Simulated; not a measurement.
**PBE against r2SCAN: Ca, biaxial strain −2.03 %, plane normal [111], relaxed out of plane**

Start from Ca in the fcc (Cu type) structure (space group Fm-3m, No. 225; a = 5.5265 Å; relaxed with 0.1 eV smearing). Axes: x, y, z lie along the cube axes.

(Cell as relaxed with PBE.)

Levels (PAW): PBE (420 eV, without spin-orbit coupling); r2SCAN (500 eV, without spin-orbit coupling).

Each level relaxes its own structure.

| base | PBE | r2SCAN |
|---|---|---|
| volume per atom | 42.20 Å³ | 43.17 Å³ |
| lattice parameter a | 10.444 bohr | 10.523 bohr |
| band gap | zero | zero |

It is then changed as follows: compressive biaxial strain of 2.03 % in the plane normal to [111], as in epitaxy on a mismatched substrate; the out-of-plane cell vector and the atoms relax.

```csv
quantity,PBE,r2SCAN
energy relative to the base (free energy F),+5.0 meV/atom,…
band gap,zero,…
ratio −ε⊥/ε∥,0.34,…
```

Predict the r2SCAN column.


- energy relative to the base (free energy F), r2SCAN: +5.3 meV/atom
- band gap, r2SCAN: zero
- ratio −ε⊥/ε∥, r2SCAN: 0.27

PBE's energy relative to the base lies 0.3 meV/atom below r2SCAN's; PBE's ratio −ε⊥/ε∥ lies 0.076 above r2SCAN's; the two agree on the band gap. Neither level is exact; r2SCAN is the comparison here, not a measurement.

Whether these cells are dynamically stable was not tested.
